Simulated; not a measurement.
The starting structures come from a database of crystals and need not be the phases stable at ambient conditions.

Here is the system:

```
CELL_PARAMETERS angstrom
      1.49642     0.86396     6.18623
     -1.49642     0.86396     6.18623
      0.00000    -1.72791     6.18623
ATOMIC_POSITIONS crystal
  Cr 0.50000 0.50000 0.50000
  Ag 0.00000 0.00000 0.00000
  O  0.88694 0.88694 0.88694
  O  0.11306 0.11306 0.11306
```

Space group of this cell: R-3m. The cell is taken as given; by PBEsol+U its mean pressure is -1.3 GPa.

Signs of the converged moments (0: under 0.4 μB), in the order of the atoms: + 0 0 0.

Imposed collinear ferromagnetic reference state. Couplings at constrained moments on a 10×10×10 mesh, U_eff Cr 3.70 eV. Fermi-Dirac width 0.05 eV. Tables hold the largest couplings alone.

J is given for unit vectors with both (i,j) and (j,i) in the sum; positive is ferromagnetic.

### Question
Give the site moments and the largest exchange couplings that PBEsol+U yields.

### Answer
Moments (μB, in spheres of 0.41 times each site's shortest bond): Cr1 2.49.

```csv
site,partner,distance (Å),neighbours,J (meV)
Cr1,Cr1,2.99,6,1.68
Cr1,Cr1,5.18,6,0.09
Cr1,Cr1,5.99,6,-0.17
Cr1,Cr1,6.42,6,-0.15
Cr1,Cr1,7.09,6,-0.06
Cr1,Cr1,7.69,12,-0.06
```
